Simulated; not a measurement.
Consider CsPbCl3 in the cubic perovskite structure (space group Pm-3m, No. 221; a = 5.736 Å). Axes: x, y, z lie along the cube axes.

Computed with Kohn–Sham DFT with the PBE functional, run with PAW and 420 eV plane waves, scalar-relativistic without spin-orbit coupling, earlier PAW set.

Before the change:

| Item | Value |
|---|---|
| Shortest interatomic distance | 2.868 Å |
| Band gap | 2.22 eV |

Perturbation: biaxial strain −4.69 %, plane normal [001], relaxed out of plane (Cartesian); in-plane vectors clamped, the third vector and the atoms free.

How does this affect the shortest interatomic distance, out-of-plane strain, electron mass and band gap?

The shortest interatomic distance shrinks by 0.135 Å (2.868 Å → 2.733 Å); the out-of-plane strain amounts to +1.78 %; the electron mass amounts to 0.12 mₑ out of plane, 0.78 mₑ in plane (at R); the band gap decreases by 0.69 eV (2.22 eV → 1.53 eV).

Spin-orbit coupling, missing from the scalar runs, can matter with Pb. Masses are band curvatures over ±0.01 Å⁻¹ around the edge. No phonon test of stability was made. Many cubic perovskites are stable only at high temperature; tilts and polar distortions were not tested. This is not the structure that CsPbCl3 has at room temperature and ambient pressure.
